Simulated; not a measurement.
**A computed series for ZnSnAs2: response to strain**

Start from ZnSnAs2 in the chalcopyrite structure (space group I-42d, No. 122; a = 5.839 Å, c = 11.737 Å).

Strains are applied to the cell and any free atomic positions relax.

The values are results of PBEsol, PAW, 420 eV (without spin-orbit coupling), not measurements.

Notes on the quantities. pressure: mean of the normal stresses, compression positive.

```csv
isotropic strain (%),pressure (GPa)
-3,6.9
-2.25,4.9
-1.5,?
-0.75,1.4
0,0.0
```

Task: Fit P = P₀ − Bδ + Cδ² with δ = (1 + ε)³ − 1 to the rows shown and predict the withheld row.

Result: Least squares on the printed values gives P₀ = 0.0 GPa, B = 58.4 GPa (at held cell shape), C = 238 GPa (largest residual 0.0 GPa); this predicts 3.0 GPa, and the run gives 3.1 GPa, in agreement.

The mesh was chosen for an insulator and is coarse for the gapless case. No phonon test of stability was made. The final runs are not spin-polarised.
